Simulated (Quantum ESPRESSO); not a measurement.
Input and output of a self-consistent single point for RbSrCO3F (P-6m2, 7 atoms in the cell) (Quantum ESPRESSO).

Computed with PBEsol, GBRV 1.5 ultrasoft (PBESOL) pseudopotentials (plane waves; Quantum ESPRESSO 7.5).

```
RbSrCO3F
1.0
    5.40333     0.00000     0.00000
   -2.70166     4.67942     0.00000
    0.00000     0.00000     4.89106
Rb Sr C O F
1 1 1 3 1
Cartesian
  2.70167   1.55980   0.00000
  0.00000   0.00000   2.44553
  0.00000   3.11961   2.44553
  0.00000   4.43002   2.44553
  1.13485   2.46441   2.44553
 -1.13484   2.46441   2.44553
  0.00000   0.00000   0.00000
```

Reference input (self-consistent single point, DFT, PBEsol, plane waves, GBRV 1.5 ultrasoft (PBESOL) pseudopotentials): ecutwfc = 40 Ry; ecutrho = 200 Ry; occupations = smearing; smearing = gauss; degauss = 0.0036749 Ry; K_POINTS = automatic 5 5 5 0 0 0; conv_thr = 1e-08 Ry. This run's input differs from it in these lines:

```diff
@@ -14,4 +14,4 @@
  ntyp = 5
- ecutwfc = 40
- ecutrho = 200
+ ecutwfc = 46
+ ecutrho = 230
  occupations = 'smearing'
```

Output, abridged:

```
     Self-consistent Calculation

     iteration #  1     ecut=    46.00 Ry     beta= 0.70

     negative rho (up, down):  1.332E-01 0.000E+00

     total energy              =    -280.11090570 Ry
     estimated scf accuracy    <       0.90647140 Ry

     iteration #  2     ecut=    46.00 Ry     beta= 0.70

     negative rho (up, down):  1.347E-01 0.000E+00

     total energy              =    -280.31466792 Ry
     estimated scf accuracy    <       1.06644446 Ry

     iteration #  3     ecut=    46.00 Ry     beta= 0.70

     negative rho (up, down):  1.359E-01 0.000E+00

     total energy              =    -280.51284407 Ry
     estimated scf accuracy    <       0.01015220 Ry

   [... 5 blocks of this kind left out ...]

     iteration #  9     ecut=    46.00 Ry     beta= 0.70

     negative rho (up, down):  1.360E-01 0.000E+00

     total energy              =    -280.51968685 Ry
     estimated scf accuracy    <       0.00000005 Ry

     iteration # 10     ecut=    46.00 Ry     beta= 0.70

     negative rho (up, down):  1.360E-01 0.000E+00
     End of self-consistent calculation

     the Fermi energy is     6.7938 ev

!    total energy              =    -280.51968686 Ry
     estimated scf accuracy    <          7.1E-09 Ry
     smearing contrib. (-TS)   =      -0.00000000 Ry
     internal energy E=F+TS    =    -280.51968686 Ry

     convergence has been achieved in  10 iterations

     negative rho (up, down):  1.360E-01 0.000E+00

     Forces acting on atoms (cartesian axes, Ry/au):

     atom    1 type  1   force =     0.00000000   -0.00000000    0.00000000
     atom    2 type  2   force =     0.00000000   -0.00000000    0.00000000
     atom    3 type  3   force =     0.00000000    0.00000000    0.00000000
     atom    4 type  4   force =     0.00000000   -0.03048955    0.00000000
     atom    5 type  4   force =    -0.02640472    0.01524477    0.00000000
   [... lines left out ...]
     Total force =     0.052809     Total SCF correction =     0.000128
   [... lines left out ...]

     negative rho (up, down):  1.360E-01 0.000E+00
          total   stress  (Ry/bohr**3)                   (kbar)     P=      -42.94
  -0.00033275   0.00000000   0.00000000          -48.95        0.00        0.00
   0.00000000  -0.00033275   0.00000000            0.00      -48.95        0.00
  -0.00000000  -0.00000000  -0.00021021           -0.00       -0.00      -30.92

   JOB DONE.
```

The run converged in 10 iterations. Against the reference run the free energy goes down by 2.1 meV/atom, the pressure moves little (-4.31 to -4.29 GPa), the largest force moves little (0.775 to 0.784 eV/Å) and the gap on the mesh stays at 4.047 eV.

The starting cell comes from a database of computed structures (which also holds hypothetical and non-ambient phases and stackings), without a prior relaxation at this level. Its lattice was rescaled by a random factor within 2.5 % of one.

Cost on one core of a shared machine: roughly 50 s.
